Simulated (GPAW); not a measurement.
## Several settings converged on BN (P3m1, 4 atoms in the cell)

```xyz
4
Lattice="1.2457 -2.1577 0.0000 1.2457 2.1577 0.0000 0.0000 0.0000 6.6267" Properties=species:S:1:pos:R:3 pbc="T T T"
B      1.2457     0.7192     1.7067
B      1.2457    -0.7192     4.9700
N      1.2457    -0.7192     1.6567
N      1.2457     0.7192     4.9700
```

Base method: PBE, LCAO dzp, GPAW PAW datasets PBE (gpaw-data 1.0.1) run with GPAW.

Base settings: mode = lcao; h = 0.18 Å; basis = dzp; xc = PBE; kpts = 5 5 2; mesh shift (steps) = 0 0 0; occupations.name = fermi-dirac; occupations.width = 0.01 eV; convergence.density = 1e-05 e/electron; convergence.energy = 1e-05 eV/electron.

Core times come from one kind of shared machine, to one figure; runs under 30 s give none.

**Shifted k-point meshes**

In this ladder: kpts_shift = 0.5 0.5 0.5.

Only quantities that move along the ladder and can be compared are tabulated.

```csv
kpts,free energy less the last step's (meV/atom),largest difference of a force vector from the last step's (eV/Å),core time / last (rough)
3 3 1,-42.52,0.028,0.03
5 5 2,-1.77,0.002,0.1
7 7 3,-0.09,0.000,0.3
9 9 3,-0.03,0.000,0.7
11 11 4,0.00,0.000,1
```

Coarsest kpts that holds the free energy within 2 meV/atom of the last step, with all finer ones: 5 5 2, at about 0.1 of the last step's time; the step before is off by 43 meV/atom.

Coarsest kpts that holds the forces within 0.01 eV/Å of the last step, with all finer ones: 5 5 2, at about 0.1 of the last step's time; the step before is off by 0.028 eV/Å.

**The SCF threshold**

Moved along: convergence.energy, convergence.eigenstates.

The mesh stays at the base's, so the ladder's end is converged at best in this setting alone.

Only quantities that move along the ladder and can be compared are tabulated.

```tsv
convergence.density	largest difference of a force vector from the last step's (eV/Å)	core time / last (rough)
0.004 e/electron	0.304	0.2
0.0004 e/electron	0.028	0.2
4e-05 e/electron	0.002	0.3
1e-05 e/electron	0.000	0.4
1e-08 e/electron	0.000	1
```

Coarsest convergence.density that holds the forces within 0.01 eV/Å of the last step, with all finer ones: 4e-05 e/electron, at about 0.3 of the last step's time; the step before is off by 0.028 eV/Å.

On the base run: the starting cell has typed, rounded lattice constants, without a prior relaxation at this level. Its lattice was rescaled by up to half a per cent. One atom was moved a little off its site on purpose. Values carry the incompleteness of an atom-centred basis. A gap is left out here, as mesh or smearing make it unsure.
